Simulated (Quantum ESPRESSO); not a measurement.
# Convergence test for ZnS (P6_3mc, 20 atoms in the cell)

```yaml
crystal:
  lattice:
    - [3.73194, 0.00000, 0.00000]
    - [-1.86597, 3.23195, 0.00000]
    - [0.00000, 0.00000, 30.52578]
  atoms:
    - { symbol: Zn, position: [0.66667, 0.33333, 0.20000] }
    - { symbol: Zn, position: [0.33333, 0.66667, 0.70000] }
    - { symbol: Zn, position: [0.00000, 0.00000, 0.80000] }
    - { symbol: Zn, position: [0.00000, 0.00000, 0.30000] }
    - { symbol: Zn, position: [0.66667, 0.33333, 0.90000] }
    - { symbol: Zn, position: [0.33333, 0.66667, 0.40000] }
    - { symbol: Zn, position: [0.33333, 0.66667, 0.10010] }
    - { symbol: Zn, position: [0.66667, 0.33333, 0.60010] }
    - { symbol: Zn, position: [0.00000, 0.00000, 0.00010] }
    - { symbol: Zn, position: [0.00000, 0.00000, 0.50010] }
    - { symbol: S, position: [0.66667, 0.33333, 0.27490] }
    - { symbol: S, position: [0.33333, 0.66667, 0.77490] }
    - { symbol: S, position: [0.00000, 0.00000, 0.07500] }
    - { symbol: S, position: [0.00000, 0.00000, 0.57500] }
    - { symbol: S, position: [0.66667, 0.33333, 0.67500] }
    - { symbol: S, position: [0.33333, 0.66667, 0.17500] }
    - { symbol: S, position: [0.00000, 0.00000, 0.87490] }
    - { symbol: S, position: [0.00000, 0.00000, 0.37490] }
    - { symbol: S, position: [0.33333, 0.66667, 0.47510] }
    - { symbol: S, position: [0.66667, 0.33333, 0.97510] }
```

Method of the run: PBE, GBRV 1.5 ultrasoft (PBE) pseudopotentials (plane waves; Quantum ESPRESSO).

The starting cell comes from a database of computed structures (which also holds hypothetical and non-ambient phases and stackings), without a prior relaxation at this level. Its lattice was rescaled by a random factor within 2.5 % of one. In the base run, with a pressure of about 8 GPa the cell is away from its equilibrium volume at this level.

Held fixed: occupations = fixed; potentials = {Zn: zn_pbe_v1.uspp.F.UPF, S: s_pbe_v1.4.uspp.F.UPF}; K_POINTS = automatic 4 4 1 0 0 0; nbnd = 136; conv_thr = 1e-10 Ry; mixing_beta = 0.4. Moved along with it: ecutrho.

ΔF is the free energy per atom less that of the last row (100 Ry).

The series runs over ecutwfc = 20 Ry; 25 Ry; 30 Ry; 35 Ry; 40 Ry; 45 Ry; 50 Ry; 57 Ry; 65 Ry; 75 Ry; 88 Ry; 100 Ry.

Question: From which setting on does the pressure stay within 1 GPa of the last one?

Answer: From ecutwfc = 40 Ry on; the one before it is off by 3.3 GPa. The value it settles on is 8.0 GPa at this level of theory and with the other settings as held.

Question: From which setting on does the gap on the mesh stay within 0.01 eV of the last one?

Answer: From ecutwfc = 35 Ry on; the one before it is off by 0.028 eV. The value it settles on is 2.418 eV at this level of theory and with the other settings as held.

```tsv
ecutwfc	ΔF (meV/atom)	pressure (GPa)	largest force (eV/Å)	gap on the mesh (eV)	plane waves	iterations
20 Ry	15398.2	-588.14	0.043	2.790	3791	15
25 Ry	2770.0	-134.85	0.040	2.554	5299	13
30 Ry	396.2	-20.88	0.040	2.446	6928	14
35 Ry	46.8	4.75	0.040	2.420	8785	15
40 Ry	23.9	8.08	0.038	2.416	10628	15
45 Ry	20.9	7.74	0.038	2.417	12737	15
50 Ry	13.7	7.74	0.039	2.418	14866	14
57 Ry	9.8	8.06	0.039	2.418	18193	13
65 Ry	8.8	7.97	0.039	2.418	22045	15
75 Ry	3.9	7.87	0.039	2.418	27310	13
88 Ry	0.60	8.06	0.039	2.418	34745	15
100 Ry	0.00	8.03	0.039	2.418	42027	15
```

The gap is read on the k-point mesh of the run and can differ from the gap over the whole zone at this level.
